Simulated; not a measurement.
```xyz
36
Lattice="6.4141 0.0000 0.0000 -3.2070 5.5548 0.0000 0.0000 0.0000 27.0850" Properties=species:S:1:pos:R:3 pbc="T T T"
Ga     0.0350     1.9303     9.2744
Ga    -1.5528     4.5593     9.2744
Ga     3.2070     1.8516     9.3855
Ga     1.5179     4.6199     9.2744
N      1.6026     0.8843     9.2700
N      0.0000     3.7032     8.6450
N      4.8470     0.9458     9.2700
N      3.1716     3.7247     9.2700
Co     0.9037     2.6521    11.7243
Co     0.4585     5.0113    11.7243
Co     3.2070     1.8516    11.8808
Co     2.7958     4.1557    11.5042
Co     5.4080     1.0557    11.5042
Co    -1.3621     3.4462    11.7243
Co     1.4173     0.3434    11.5042
Co     1.8026     1.5631    13.6899
Co     1.3970     3.9677    13.6382
Co     4.1591     0.7796    13.6899
Co     3.6594     3.2121    13.6899
Co     6.4141     0.0000    13.5114
Co    -0.4694     2.3611    13.6382
Co    -0.9276     4.7808    13.6382
Co     0.9163     2.6451    15.7113
Co     0.4581     5.0257    15.7113
Co     3.2070     1.8516    15.7169
Co     2.7489     4.2322    15.7208
Co     5.4978     1.0581    15.7208
Co    -1.3744     3.4387    15.7113
Co     1.3744     0.2645    15.7208
Co     1.8326     1.5871    17.6926
Co     1.3744     3.9677    17.6920
Co     4.1233     0.7935    17.6926
Co     3.6652     3.1742    17.6926
Co     6.4141     0.0000    17.6978
Co    -0.4581     2.3806    17.6920
Co    -0.9163     4.7612    17.6920
```
Starting moments (μB, in the order of the record's atoms Ga Ga Ga Ga N N N N Co Co Co Co Co Co Co Co Co Co Co Co Co Co Co Co Co Co Co Co Co Co Co Co Co Co Co Co): 0.0 0.0 0.0 0.0 0.0 0.0 0.0 0.0 1.7 1.7 1.7 1.7 1.7 1.7 1.7 1.7 1.7 1.7 1.7 1.7 1.7 1.7 1.7 1.7 1.7 1.7 1.7 1.7 1.7 1.7 1.7 1.7 1.7 1.7 1.7 1.7.

Computed with PBE+D3(BJ) (plane waves to 420 eV, PAW). Spin–orbit coupling is left out. Its k-point mesh 6×6×1, Fermi–Dirac width 0.05 eV. A dipole correction is on.

### Question
Name the layers and their stacking, and give its binding and band alignment.

### Answer
Co-slab (√7×√7) on GaN-ML (2×2), twisted by 19.1° (the planes next to the gap being Ga/N below and Co above; GaN-ML a predicted or substrate-bound sheet, here bound to the Co alone, with no other substrate; layers strained to one cell; started ferromagnetic); relaxed from a spacing of 2.1 Å with the cell fixed and the upper two Co layers held in-plane, so not a full local minimum, and another start can end elsewhere.
The step of the vacuum level across the stack (top less bottom) is +0.72 eV. The in-plane strain of Co-slab against the same thin slab relaxed alone comes out as -0.9 % and the interaction energy of the frozen layers comes out as -107.6 meV/Å². The interaction energy without the D3 term at this geometry is -58.3 meV/Å² and the work functions of the lower and upper faces is 4.40 and 5.11 eV. The estimate of the barrier from a rigid shift of the sheet's edges is withheld, since binding this strong or this close can mix the sheet's bands with the metal's and the work function of the Co-slab alone, frozen as in the stack, at the face that meets the GaN comes out as 5.01 eV. The electron barrier by the Schottky–Mott rule, from the layers frozen as in the stack is 1.96 eV; the rule leaves out the bonding and charge transfer at the contact, so with binding this strong it isn't the barrier of the stack itself.
